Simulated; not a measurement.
Start from MoS2 in the 3R-MoS2 type structure (space group R3m, No. 160; layered, stacked along the Cartesian z axis).

```yaml
crystal:
  lattice:
    - [1.58761, 0.91661, 6.19494]
    - [-1.58761, 0.91661, 6.19494]
    - [0.00000, -1.83321, 6.19494]
  atoms:
    - { symbol: Mo, position: [0.00000, 0.00000, 0.00000] }
    - { symbol: S, position: [0.75030, 0.75030, 0.75030] }
    - { symbol: S, position: [0.58300, 0.58300, 0.58300] }
```

Cartesian axes are those of the cell as printed.

Computed with r2SCAN+rVV10, no SOC.

Base values:

| Item | Result |
|---|---|
| Gap character | indirect, T → k = (0.167, -1/2, -0.167) in the run's primitive reciprocal basis |
| Pressure | -0.01 GPa |

The change: compressive biaxial strain of 4.13 % in the plane normal to [001], as in epitaxy on a mismatched substrate; the out-of-plane cell vector and the atoms relax.

### Question
Predict the new gap character and pressure.

### Answer
The gap character changes from indirect, T → k = (0.167, -1/2, -0.167) in the run's primitive reciprocal basis to indirect, T → Γ–S₀ (53 % along); the pressure (mean of the normal stresses, compression positive) increases by 9.09 GPa, from -0.01 GPa to 9.08 GPa.

No phonon test of stability was made.
